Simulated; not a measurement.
```
CELL_PARAMETERS angstrom
      5.97381     0.00097     0.00273
      0.00096     5.97562    -0.03195
      0.00517    -0.06036    11.35365
ATOMIC_POSITIONS crystal
  Ag 0.01096 0.98624 0.01143
  Ag 0.50967 0.49060 0.48875
  Ag 0.00966 0.51160 0.25888
  Ag 0.51082 0.01612 0.74052
  Zn 0.49093 0.99361 0.25618
  Zn 0.98912 0.49284 0.74409
  Sn 0.99571 0.00349 0.49520
  Sn 0.49440 0.50400 0.00467
  S  0.27323 0.75265 0.13568
  S  0.77116 0.25872 0.61993
  S  0.24975 0.22397 0.37069
  Se 0.75292 0.73800 0.87034
  Se 0.23279 0.74166 0.62417
  Se 0.73077 0.24533 0.13698
  Se 0.23598 0.26349 0.87138
  S  0.74211 0.77768 0.37111
```

All values below come from PBE (plane waves to 420 eV, PAW). Spin–orbit coupling is left out. Its k-point mesh 4×4×2, Fermi–Dirac width 0.01 eV.

Give the composition and order of this alloy cell, and its volume, bond lengths and gap.

A 16-atom cell of Ag2ZnSn(S,Se)4 started in the kesterite structure, site fractions S 0.500, Se 0.500, short-range order 0.00 among the nearest mixed sites of the first mixed sublattice (0 is random, a negative value favours unlike neighbours), space group P1 at the end.
```
Quantity                                                                                         Value
---------------------------------------------------------  -------------------------------------------
volume per atom                                                                               25.33 Å³
Ag–S bonds (within 1.22 times the sum of covalent radii)   2.569 Å on average, from 2.537 to 2.590 (8)
Ag–Se bonds (within 1.22 times the sum of covalent radii)  2.673 Å on average, from 2.652 to 2.701 (8)
S–Zn bonds (within 1.22 times the sum of covalent radii)   2.370 Å on average, from 2.366 to 2.379 (4)
Se–Zn bonds (within 1.22 times the sum of covalent radii)  2.487 Å on average, from 2.478 to 2.495 (4)
PBE gap over the mesh and listed points off it                                                 0.19 eV
```
